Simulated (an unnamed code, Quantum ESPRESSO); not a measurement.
A Quantum ESPRESSO input for a self-consistent single point of RbNO3 (R32, 5 atoms in the cell) (DFT, LDA (PZ), plane waves, GBRV 1.5 ultrasoft (LDA) pseudopotentials):

```fortran
&CONTROL
  calculation = 'scf'
  outdir = './out'
  pseudo_dir = './'
  tprnfor = .true.
  tstress = .true.
/
&SYSTEM
  ibrav = 0
  nat = 5
  ntyp = 3
  ecutwfc = 40
  ecutrho = 200
  occupations = 'fixed'
  nbnd = 20
/
&ELECTRONS
  conv_thr = 1.0d-10
  mixing_beta = 0.7
/
ATOMIC_SPECIES
Rb    85.4678  rb_lda_v1.uspp.F.UPF
N     14.0070  n_lda_v1.2.uspp.F.UPF
O     15.9990  o_lda_v1.2.uspp.F.UPF
CELL_PARAMETERS {angstrom}
   3.11147664     1.79641187     3.11781800
  -3.11147664     1.79641187     3.11781800
   0.00000000    -3.59282375     3.11781800
ATOMIC_POSITIONS {crystal}
Rb    0.50000000    0.50000000    0.50000000
N     0.00000000    0.00000000    0.00000000
O     0.00000000    0.79342800    0.20657200
O     0.20657200    0.00000000    0.79342800
O     0.79342800    0.20657200    0.00000000
K_POINTS {automatic}
5 5 5  0 0 0
```

**Question.** Translate this input to the unnamed code.

**Answer.** One input that does it (others would too):

Unnamed-code input:
```yaml
crystal:
  lattice:
    - [3.11147700, 1.79641100, 3.11781800]
    - [-3.11147700, 1.79641100, 3.11781800]
    - [0.00000000, -3.59282400, 3.11781800]
  atoms:
    - { symbol: Rb, position: [0.50000000, 0.50000000, 0.50000000] }
    - { symbol: N, position: [0.00000000, 0.00000000, 0.00000000] }
    - { symbol: O, position: [0.00000000, 0.79342800, 0.20657200] }
    - { symbol: O, position: [0.20657200, 0.00000000, 0.79342800] }
    - { symbol: O, position: [0.79342800, 0.20657200, 0.00000000] }
basis:
  ecutwfc: 420.0
kpoints:
  mp_grid:
    grid: [5, 5, 5]
hamiltonian:
  xc: lda
  pseudopotentials:
    paw: { folder: ./paw }
    kind: paw
scf:
  occupations:
    method: fixed
output:
  forces: true
  eigenvalues: true
  stress: true
```

Basis, cutoffs, solver keys and any potentials are the target program's own. This input uses DFT, LDA (PW92), plane waves, PAW files made with PBE. LDA parametrisations can differ slightly between programs.

The starting cell comes from a database of computed structures (which also holds hypothetical and non-ambient phases and stackings), without a prior relaxation at this level. Its lattice was rescaled by a random factor within 2.5 % of one.
